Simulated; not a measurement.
# Hypothetical rock salt BeS, pressure series

Start from BeS in the rock salt structure (space group Fm-3m, No. 225; a = 4.629 Å; a hypothetical phase, not in the database extracts checked).

Cell and atoms are relaxed at each pressure.

The values are results of DFT with PBE, PAW potentials and a 420 eV plane-wave cutoff, without spin-orbit coupling, not measurements.

| case | smallest direct gap | lattice parameter a | electron mass |
|---|---|---|---|
| base | 4.16 eV | 4.629 Å | 0.97 mₑ along k, 0.29 mₑ across (at X) |
| pressure −2 GPa | 4.07 eV | 4.659 Å | 0.94 mₑ along k, 0.29 mₑ across (at X) |
| pressure −1 GPa | 4.12 eV | 4.644 Å | 0.96 mₑ along k, 0.29 mₑ across (at X) |
| pressure 0.3 GPa | ? | ? | 0.97 mₑ along k, 0.29 mₑ across (at X) |
| pressure 0.7 GPa | 4.19 eV | 4.619 Å | 0.98 mₑ along k, 0.29 mₑ across (at X) |
| pressure 1.5 GPa | 4.22 eV | 4.608 Å | 0.99 mₑ along k, 0.29 mₑ across (at X) |
| pressure 3 GPa | 4.29 eV | 4.589 Å | 1.0 mₑ along k, 0.29 mₑ across (at X) |
| pressure 5 GPa | 4.36 eV | 4.564 Å | 1.0 mₑ along k, 0.29 mₑ across (at X) |
| pressure 7.5 GPa | 4.36 eV | 4.535 Å | 1.1 mₑ along k, 0.30 mₑ across (at X) |
| pressure 10 GPa | 4.34 eV | 4.508 Å | 1.1 mₑ along k, 0.30 mₑ across |

Task: Complete the table.

Result: 
- pressure 0.3 GPa, smallest direct gap: 4.17 eV
- pressure 0.3 GPa, lattice parameter a: 4.625 Å

Load acts through the strain it causes; cell and atoms are relaxed under it. Effective masses come from finite differences of ±0.01 Å⁻¹. Along k means along the line from Γ to the band edge. No phonon test of stability was made. Competing high-pressure phases were not computed.
